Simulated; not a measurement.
AlP held on (001) GaAs takes an in-plane strain of +4.35 % and relaxes by -4.48 % along the normal; a/√2 of the free crystal is 3.895 Å.

Level of theory: PBE (plane waves to 420 eV, PAW). No spin–orbit coupling. Its k-point mesh 8×8×6, Fermi–Dirac width 0.01 eV.

Find the Poisson ratio that this response implies and the critical thickness by Matthews and Blakeslee for 60° dislocations in a single layer, h = b (1 − ν/4) [ln(h/b) + 1] / [4π f (1 + ν)].

ε⊥/ε∥ = −2ν/(1 − ν) gives ν = 0.34 (an average over this finite strain, with about 0.1 % of mesh error in the strains). With b = a/√2 = 3.90 Å and f = 0.0435, iteration ends at h ≈ 9 Å. The formula is an equilibrium bound; grown layers often stay strained beyond it.
